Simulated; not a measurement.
The parent structure is CuAu (space group P4/mmm, No. 123).

```
CuAu
1.0
    2.88152     0.00000     0.00000
    0.00000     2.88152     0.00000
    0.00000     0.00000     3.61476
Cu Au
1 1
Cartesian
  0.00000   0.00000   0.00000
  1.44076   1.44076   1.80738
```

Method: Kohn–Sham DFT with the PBE functional, run with PAW and 420 eV plane waves, no SOC.

Base values:

- c/a ratio = 1.254
- Lattice parameter a = 2.882 Å

Perturbation: cell and atoms relaxed at a pressure of 22.5 GPa.

What happens to the c/a ratio?

The c/a ratio decreases by 0.026, from 1.254 to 1.228.

How does this affect the lattice parameter a?

The lattice parameter a shrinks by 0.0904 Å to 2.791 Å.

Load acts through the strain it causes; cell and atoms are relaxed under it. No phonon test of stability was made. Competing high-pressure phases were not computed. The final runs are not spin-polarised.
